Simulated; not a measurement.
Consider HgS (space group P3_221, No. 154; a = 4.465 Å, c = 9.758 Å; made of chains). Axes: x lies along a and z along c of the hexagonal cell.

Computed with PBE (plane waves to 420 eV, PAW, no SOC).

Before the change:

| Property | Value |
|---|---|
| Shortest interatomic distance | 2.373 Å |

Now apply this change: uniaxial strain ε_yy = +1.28 %, all other strain components held at zero; the atoms relax in the strained cell.

### Question
Predict the new stress.

### Answer
The stress (xx, yy, zz, yz, xz, xy; compression positive) comes out as (-0.03, -0.15, -0.04, -0.04, 0.00, 0.00) GPa.

### Question
How does this affect the energy relative to the base?

### Answer
The energy hardly moves.

### Question
What happens to the largest internal atomic displacement?

### Answer
The largest internal atomic displacement is 0.024 Å.

### Question
Predict the new shortest interatomic distance.

### Answer
The shortest interatomic distance decreases by 0.002 Å (2.373 Å → 2.371 Å).

Whether these cells are dynamically stable was not tested. No dispersion term is included, though the crystal is made of layers, chains or molecules, so its spacings can come out too wide.

The program is a first-principles code.
